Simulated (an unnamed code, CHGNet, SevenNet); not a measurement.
## SrTiO3 (I4/mcm, No. 140, 10 atoms in the primitive cell, a and c of the conventional body-centred cell; start mp-4651): properties by level of theory

| level (code) | lattice constant a (Å) | lattice parameter c (Å) |
|---|---|---|
| CHGNet 0.3.0 | 5.571 | 7.901 |
| SevenNet-0 | 5.567 | 7.908 |
| SevenNet-l3i5 | 5.566 | 7.907 |
| LDA (unnamed code) | 5.432 | 7.743 |

Caveats: the relaxation could not lower the start's symmetry, so the cell can be a saddle point above a distorted one (CHGNet 0.3.0, SevenNet-0, SevenNet-l3i5). The unnamed code's density-functional and Hartree–Fock values are scalar-relativistic unless marked +SOC, with PAW data made under PBE.

Static lattice: no zero-point or thermal effects.

A start named mp-… is a Materials Project structure, which need not be a measured phase.

The unnamed code is an electronic-structure program.
